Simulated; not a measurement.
The reference is LiH in the rock salt structure (space group Fm-3m, No. 225; a = 4.007 Å). Axes: x, y, z lie along the cube axes.

Computed with plane-wave PAW DFT at the PBE level (unnamed code 420 eV), no spin-orbit coupling, earlier PAW set.

Base values:

```
Quantity               Value
-------------------  -------
Smallest direct gap  2.98 eV
```

One thing is altered: the symmetric strain tensor [0.0162 -0.0078 -0.0019; -0.0078 -0.0014 -0.0183; -0.0019 -0.0183 0.0094], atoms relaxed at fixed cell.

Question: What happens to the stress and smallest direct gap?

Answer: The stress (xx, yy, zz, yz, xz, xy; compression positive) comes out as (-1.38, -0.17, -0.88, 1.77, 0.12, 0.72) GPa; the smallest direct gap falls by 0.02 eV to 2.96 eV.

Stability against distortions was not tested.
